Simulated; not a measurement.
**A computed series for InP: response to strain and stress**

Consider InP in the zinc blende structure (space group F-43m, No. 216; a = 5.960 Å). Axes: x, y, z lie along the cube axes.

Atoms relax in every strained cell; under biaxial strain the out-of-plane vector relaxes, under stress the whole cell.

Computed with PBE, without spin-orbit coupling.

Candidates:
(a) isotropic strain −2.32 %
(b) isotropic strain +0.69 %
(c) biaxial strain −1.70 %, plane normal [111]
(d) isotropic strain −4.11 %
(e) strain tensor (xx, yy, zz, yz, xz, xy) = (+1.98, −1.28, −1.30, +1.11, +0.64, +0.30) %

Notes on the quantities. energy relative to the base: free energy F.

### Question
Order them by energy relative to the base, lowest first.

### Answer
(b) isotropic strain +0.69 % (+2.1 meV/atom), (e) strain tensor (xx, yy, zz, yz, xz, xy) = (+1.98, −1.28, −1.30, +1.11, +0.64, +0.30) % (+5.2 meV/atom), (c) biaxial strain −1.70 %, plane normal [111] (+6.3 meV/atom), (a) isotropic strain −2.32 % (+26 meV/atom), (d) isotropic strain −4.11 % (+87 meV/atom)

Each relaxation kept the symmetry of its starting cell; stability was not tested. The cell may lie outside the range where this phase exists.
